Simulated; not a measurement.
**Defect calculation: Y_Al in corundum**

Method: PBE, PAW (plane waves to 420 eV). A 2×2×1 supercell of 120 sites was used; the energies come from a 2×2×2 Γ-centred sampling of its zone. Site at the start: the Al site. Finite-size correction: monopole term and site-potential alignment. Dielectric constants: PBE linear response of the host. Host gap at this level: 5.85 eV. These values are not converged in cell size to better than tenths of an eV. The semilocal functional narrows the gap, so deep levels can fall outside it. Spin–orbit coupling is left out. Each state is the lowest found from its start.

Formation energies E_f are given with the Fermi level at the valence-band maximum. Chemical conditions: Al-rich (Δμ(Al) = 0.00 eV, Δμ(Y) = -1.76 eV, bounded by YAl3 (P6_3/mmc); only phases computed here count, gases as isolated molecules at 0 K). Reference phases: Al: fcc Al, Y: hcp Y.

```json
[
 {"charge": "+1*", "moment (μB)": "1.0", "point group": "–", "largest move off a lattice site (Å)": "0.32", "image correction with alignment (eV)": "–", "E_f, Al-rich (eV)": "–"},
 {"charge": "0", "moment (μB)": "not spin-polarised", "point group": "C3", "largest move off a lattice site (Å)": "0.31", "image correction with alignment (eV)": "0.00", "E_f, Al-rich (eV)": "2.66"},
 {"charge": "−1*", "moment (μB)": "fractional", "point group": "–", "largest move off a lattice site (Å)": "0.32", "image correction with alignment (eV)": "–", "E_f, Al-rich (eV)": "–"}
]
```

* At this level the carrier isn't localised at the defect: at charge +1 holes occupy the valence band; at charge −1 electrons occupy the conduction band. Such a state is shallow or no state of the defect, and this cell gives it no level.

Point groups are those of the whole cell at tolerances of 0.03 and 0.1 Å ("near" where only the looser one holds); none is given for unsettled states.

Starting moments that weren't kept: charge −1 began with 1 μB and ended with 0.2.

Flagged in the runs: a doubtful potential alignment, a host whose relaxation on this sampling wasn't shown to rest, a strain field that reaches the edge of the cell.

All states together cost about 3 core-hours (a rough figure).
